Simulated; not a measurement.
A 96-atom cell of H on the O site in HfSiO4 (I4_1/amd), charge +1, off equilibrium (a step of a relaxation). The numbers are results of PBE, PAW (plane waves to 420 eV), not measurements. 2×2×2 shifted k-points, no spin polarisation. The relaxation began from host sites, with small random moves.

```
96
Lattice="6.645 6.645 0.000 -6.645 6.645 0.000 0.000 0.000 12.028" Properties=species:S:1:pos:R:3 pbc="T T T"
Hf     0.001    -0.079    -0.109
Hf    -3.320     3.328     3.025
Hf    -0.020     3.473     1.506
Hf    -3.312     6.649     4.523
Hf     3.332     3.322     3.005
Hf     0.013     6.668    -0.019
Hf     3.312     6.648     4.536
Hf     0.009     9.964     1.501
Si    -0.004    -0.042     3.037
Si    -3.326     3.325    -0.004
Si     0.017     3.309     4.524
Si    -3.309     6.645     1.514
Si     3.320     3.323     0.005
Si     0.004     6.677     3.016
Si     3.327     6.651     1.519
Si    -0.003     9.967     4.511
H     -0.019     1.198     2.127
O     -2.075     3.339     1.077
O     -3.309     4.543     4.924
O     -5.417     6.644     4.090
O     -0.005     2.092     5.603
O     -1.211     3.288     3.390
O     -3.328     5.418     2.580
O     -4.580     6.676     0.419
O      1.200     3.279     3.380
O     -0.005     4.543     5.584
O     -2.107     6.647     0.404
O     -3.334     7.863     2.597
O      2.092     3.306     1.089
O      0.009     5.465     1.909
O     -1.220     6.652     4.100
O     -3.333     8.750     4.923
O      3.300     4.543     4.920
O      1.232     6.661     4.097
O      0.003     7.887     1.919
O     -2.099     9.972     1.095
O      3.326     5.420     2.576
O      2.117     6.656     0.402
O     -0.002     8.739     5.593
O     -1.223     9.982     3.415
O      4.602     6.671     0.436
O      3.346     7.883     2.576
O      1.222     9.975     3.421
O     -0.001    11.196     5.591
O      5.414     6.657     4.097
O      3.327     8.742     4.933
O      2.109     9.967     1.101
O      0.016    12.115     1.877
Hf    -0.001    -0.012     6.039
Hf    -3.315     3.316     9.026
Hf    -0.004     3.309     7.539
Hf    -3.323     6.654    10.529
Hf     3.317     3.312     9.026
Hf    -0.005     6.646     6.021
Hf     3.319     6.644    10.522
Hf    -0.004     9.948     7.509
Si     0.003    -0.020     8.998
Si    -3.319     3.321     6.024
Si     0.005     3.282    10.573
Si    -3.319     6.639     7.523
Si     3.310     3.325     6.020
Si    -0.004     6.634     9.019
Si     3.315     6.636     7.526
Si     0.001     9.941    10.503
O     -0.004     1.209     7.922
O     -2.092     3.318     7.114
O     -3.330     4.552    10.946
O     -5.422     6.627    10.083
O      0.002     2.084    11.715
O     -1.218     3.268     9.478
O     -3.314     5.416     8.608
O     -4.546     6.643     6.433
O      1.224     3.268     9.473
O      0.014     4.550    11.620
O     -2.098     6.646     6.429
O     -3.320     7.866     8.610
O      2.092     3.321     7.115
O     -0.002     5.405     7.935
O     -1.222     6.645    10.112
O     -3.320     8.744    10.943
O      3.335     4.552    10.948
O      1.223     6.644    10.107
O     -0.001     7.856     7.925
O     -2.102     9.967     7.101
O      3.316     5.417     8.616
O      2.096     6.643     6.433
O      0.005     8.744    11.622
O     -1.225     9.948     9.430
O      4.541     6.633     6.435
O      3.319     7.865     8.611
O      1.228     9.946     9.428
O      0.007    11.166    11.595
O      5.425     6.624    10.090
O      3.326     8.739    10.949
O      2.100     9.970     7.102
O     -0.003    12.050     7.918
```

### Question
Which atoms (counted from 1) feel the largest forces, and how much energy is released by the end of this relaxation?

### Answer

| atom | Fx | Fy | Fz | size (eV/Å) |
|---|---|---|---|---|
| Si15 | 0.52 | 0.09 | -0.96 | 1.09 |
| Si12 | -0.77 | 0.08 | -0.73 | 1.07 |
| Si11 | -0.51 | -0.12 | -0.65 | 0.83 |
| O24 | 0.39 | 0.02 | 0.41 | 0.57 |
| O41 | -0.47 | 0.02 | 0.29 | 0.55 |
| O22 | 0.37 | 0.09 | 0.30 | 0.49 |
Relaxation lowers the energy by 0.092 eV.
